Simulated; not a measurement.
AlB2-type HfB2, treated with PBEsol (plane waves, PAW).

Numerical settings: plane-wave cutoff 520 eV, 24×24×18 k mesh (along the axes of the cell as run), Fermi–Dirac smearing of the program's default width, scalar-relativistic PAW data made under PBE.

Computed at the level's own relaxed cell.

Hill averages of the elastic tensor: K = 261.4 GPa, G = 255.1 GPa. Volume 9.731 Å³/atom, mean atomic mass 66.704 u.

Task: Work out the density, the sound velocities of a polycrystal and the elastic Debye temperature, and Pugh's ratio at this level.

Result: ρ = 1.66054 × 66.704/9.731 = 11.383 g/cm³. v_l = √[(K + 4G/3)/ρ] = 7.269 km/s and v_t = √(G/ρ) = 4.734 km/s. The mean follows from 3/v_m³ = 1/v_l³ + 2/v_t³: v_m = 5.190 km/s. Θ_D = (ħ/k_B) v_m (6π²/V)^(1/3) = 76.38 K Å s/km × 5.190 × 1.8257 Å⁻¹ = 724 K, counting all atoms of the cell. K/G = 1.02, to be set beside Pugh's rough bound of 1.75 between brittle and ductile metals.
